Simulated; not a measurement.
Consider P in the black-P type structure (space group Cmce, No. 64; a = 3.302 Å, b = 10.691 Å, c = 4.467 Å; layered, stacked along the Cartesian y axis).

Calculations: r2SCAN+rVV10 (plane waves to 500 eV, PAW, no SOC).

Base values:

The volume per atom comes out as 19.71 Å³.

One thing is altered: full substitution P → Ru; the structure is relaxed again.

Q: Estimate the effect on the volume per atom.

A: The volume per atom falls by 4.72 Å³ (19.71 Å³ → 14.99 Å³).

Whether these cells are dynamically stable was not tested. As relaxed here, Ru is a hypothetical phase, not in the database extracts checked. All final runs are without spin polarisation. Ru (to I4/mmm) changed shape or symmetry markedly on relaxing and may have left the parent's structure type.

The program is a first-principles code.
